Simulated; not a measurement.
Carrier properties of ZnS under load (space group P6_3mc)

Here is the system:

```yaml
crystal:
  lattice:
    - [3.88685, 0.00000, 0.00000]
    - [-1.94342, 3.36611, 0.00000]
    - [0.00000, 0.00000, 6.10534]
  atoms:
    - { symbol: Zn, position: [0.33333, 0.66667, 0.99643] }
    - { symbol: Zn, position: [0.66667, 0.33333, 0.49643] }
    - { symbol: S, position: [0.33333, 0.66667, 0.37857] }
    - { symbol: S, position: [0.66667, 0.33333, 0.87857] }
```

Method: r2SCAN with spin-orbit coupling, rigid bands (plane waves, PAW). Condition of this run: biaxial stress in the c plane of -4 GPa (compression positive) (the target of the relaxation). How the cell was made: cell and atoms relaxed with PBEsol, then loaded as said.

```yaml
band_gap: 2.67 eV
electron conductivity mass (300 K, dilute): 0.20 mₑ
hole conductivity mass (300 K, dilute): 1.43 (x), 1.43 (y), 0.38 (z) mₑ
effective density of states N_c (300 K): 2.3e18 cm⁻³
effective density of states N_v (300 K): 2.0e19 cm⁻³
density_of_states_mass_electrons: 0.20 mₑ
density_of_states_mass_holes: 0.87 mₑ
Seebeck coefficient, n-type 1e19 cm⁻³, 300 K: -116 μV/K
best n-type power factor at 300 K for τ = 10 fs (best axis; densities from 1e16 to 1e21 cm⁻³ tried, whether or not they can be reached): 2.8 μW/(cm·K²) at 3e20 cm⁻³
Seebeck coefficient, p-type 1e19 cm⁻³, 300 K: 295 μV/K
```

Rigid bands; masses and Seebeck coefficients take one relaxation time τ for all states and one kind of carrier; polarons and phonon drag are left out. Geometry: cell and atoms relaxed with PBEsol.
